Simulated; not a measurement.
CsCl-type AlIr (cell taken from a computed entry)

Calculation: PBE (plane waves, PAW).

Settings: plane-wave cutoff 520 eV, no spin polarisation, scalar-relativistic PAW data made under PBE.

Cell: relaxed at this level.

```
Quantity                          Value
------------------------------  -------
equilibrium lattice constant a  3.015 Å
```

Note: the relaxation could not lower the start's symmetry, so the cell can be a saddle point above a distorted one.

Spin–orbit coupling is not included.

Static lattice: no zero-point or thermal effects.

Cost on a shared machine: around 40 core-seconds (rough).
